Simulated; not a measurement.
How the cohesive energy of Ge (diamond structure, reached by relaxing a model cell of lower symmetry, 2 atoms in the cell) moves with the method

No measured value is used here.

```json
[
 {"level (code)": "LDA", "value (eV/atom)": "[?]", "cell (Å³/atom)": "22.21"},
 {"level (code)": "PBE", "value (eV/atom)": "[?]", "cell (Å³/atom)": "23.90"},
 {"level (code)": "PBEsol", "value (eV/atom)": "4.15", "cell (Å³/atom)": "22.85"},
 {"level (code)": "PBE-D3(BJ)", "value (eV/atom)": "4.02", "cell (Å³/atom)": "23.15"},
 {"level (code)": "r²SCAN", "value (eV/atom)": "3.88", "cell (Å³/atom)": "22.84"},
 {"level (code)": "r²SCAN+rVV10", "value (eV/atom)": "4.06", "cell (Å³/atom)": "22.61"}
]
```

Question: Fill in the missing entries.

Answer: 
- LDA, value (eV/atom): 4.59
- PBE, value (eV/atom): 3.73

Free atoms are spin-polarised, in the lowest state found; at levels without +SOC their spin–orbit coupling is left out.  Each level is taken at its own relaxed cell. Cutoffs differ between the levels. The program's density-functional and Hartree–Fock values are scalar-relativistic unless marked +SOC, with PAW data made under PBE.

The model cell was made by putting Ge into a carbon prototype; it relaxed to the diamond structure within small residual distortions.
